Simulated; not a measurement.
RuSi (Pm-3m, No. 221, 2 atoms in the cell; start mp-381; a measured phase of this formula has another space group), treated with LDA (PAW).

Run with plane-wave cutoff 520 eV, 18×18×18 k mesh, Fermi–Dirac smearing 0.05 eV, no spin polarisation, scalar-relativistic PAW data made under PBE.

Cell (relaxed at this level):

```xyz
2
Lattice="2.8937 0.0000 0.0000 0.0000 2.8937 0.0000 0.0000 0.0000 2.8937" Properties=species:S:1:pos:R:3 pbc="T T T"
Si     1.4469     1.4469     1.4469
Ru     0.0000     0.0000     0.0000
```

Task: Predict the bulk modulus.

Result: 
bulk modulus: 289 GPa

Note: the run has no spin polarisation, so it can have missed a magnetic state; the bulk modulus is −V dP/dV from two relaxed cells at ±2 % in volume; the relaxation could not lower the start's symmetry, so the cell can be a saddle point above a distorted one.

Static lattice: no zero-point or thermal effects.

A start named mp-… is a Materials Project structure, which need not be a measured phase.
